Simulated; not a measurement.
Reference: AlSb (F-43m), r2SCAN with spin-orbit coupling, rigid bands (plane waves, PAW); axes and stresses refer to this cell.

```
CELL_PARAMETERS angstrom
      0.00000     3.08878     3.08878
      3.08878     0.00000     3.08878
      3.08878     3.08878     0.00000
ATOMIC_POSITIONS crystal
  Al 0.00000 0.00000 0.00000
  Sb 0.75000 0.75000 0.75000
```

The band gap comes out as 1.30 eV and the Seebeck coefficient, n-type 1e19 cm⁻³ is -327 μV/K. The electron conductivity mass is 0.35 mₑ.

Task: Change: uniaxial stress along [110] of 1 GPa (compression positive). What happens to band gap, Seebeck coefficient, n-type 1e19 cm⁻³, electron conductivity mass?

Result: band gap decreases to 1.23 eV; Seebeck coefficient, n-type 1e19 cm⁻³ falls in size to -314 μV/K; electron conductivity mass moves little, to 0.35 mₑ.

Task: Change: uniaxial stress along [111] of 1 GPa (compression positive). What happens to band gap, Seebeck coefficient, n-type 1e19 cm⁻³, electron conductivity mass?

Result: band gap decreases to 1.25 eV; Seebeck coefficient, n-type 1e19 cm⁻³ moves little, to -332 μV/K; electron conductivity mass moves little, to 0.35 mₑ.

Masses are for dilute carriers at 300 K, harmonic means over directions unless an axis is named. Seebeck coefficients are for the stated density at 300 K, with one relaxation time for all states and whether or not that doping can be reached. Stresses and pressures are the targets of the relaxation.  The structure type is held under load, also where the real crystal would transform.
